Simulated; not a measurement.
A set of cells, compared by their work function (top / bottom face where they differ).

Cell A: a slab of W (bcc, Im-3m) cut along (110), 9 atoms, oblique cell of 3.18 × 2.76 Å (7.2 Å²), symmetry Cmmm, 17.9 Å thick under 16 Å of vacuum, in-plane vectors held at the crystal's; planes from bottom to top: W × 9; all atoms within 0.5 Å of the crystal's sites, so no reconstruction; spin state with PBE: run without spin, k-point mesh 18×20×1.
```
CELL_PARAMETERS angstrom
      3.18384     0.00000     0.00000
      1.59192     2.25131     0.00000
      0.00000     0.00000    34.01049
ATOMIC_POSITIONS crystal
  W  0.00000 0.00000 0.23743
  W  0.50000 0.00000 0.30120
  W  0.00000 0.00000 0.36766
  W  0.50000 0.00000 0.43382
  W  0.00000 0.00000 0.50000
  W  0.50000 0.00000 0.56618
  W  0.00000 0.00000 0.63234
  W  0.50000 0.00000 0.69880
  W  0.00000 0.00000 0.76257
```

Cell B: a slab of Pt (fcc, Fm-3m) cut along (111), 9 atoms, hexagonal cell of 2.81 Å (6.8 Å²), symmetry P-3m1, 18.3 Å thick under 16 Å of vacuum, in-plane vectors held at the crystal's; planes from bottom to top: Pt × 9; all atoms within 0.5 Å of the crystal's sites, so no reconstruction; spin state with PBE: run without spin, k-point mesh 19×19×1.
```
CELL_PARAMETERS angstrom
      2.80850     0.00000     0.00000
      1.40425     2.43224     0.00000
      0.00000     0.00000    34.34508
ATOMIC_POSITIONS crystal
  Pt 0.33333 0.33333 0.23306
  Pt 0.66667 0.66667 0.30028
  Pt 0.00000 0.00000 0.36667
  Pt 0.33333 0.33333 0.43322
  Pt 0.66667 0.66667 0.50000
  Pt 0.00000 0.00000 0.56678
  Pt 0.33333 0.33333 0.63333
  Pt 0.66667 0.66667 0.69972
  Pt 0.00000 0.00000 0.76694
```

Plane-wave PAW calculations with the program, its PAW set soft_1, cutoff 420 eV, 500 eV for r2SCAN. The structures are at rest with PBE, within the held lattices; other levels are single points on them. Neutral cells; Fermi-Dirac smearing of at most 0.10 eV in the solids, energies taken to zero width. The lattices are those relaxed with PBE, so at other levels the solids can be strained, which adds to the spread. Cells are local rest points, mostly with their start's symmetry. Spin-orbit coupling is left out. No correction for cell size. A dispersion term ran beside these levels; it doesn't touch the electrons. Vacuum level less Fermi level; the slabs are metallic.

Question: What does PBE give for the work function (top / bottom face where they differ) of each cell (eV)?

Answer: 
```csv
cell,PBE
A,4.79
B,5.68
```

With PBE the top face's value of B exceeds that of A by 0.89 eV.

Question: Does the picture change with the functional?

Answer: 
```json
[
 {"cell": "A", "r2SCAN": "4.86"},
 {"cell": "B", "r2SCAN": "5.74"}
]
```

With r2SCAN the top face's value of B exceeds that of A by 0.88 eV.
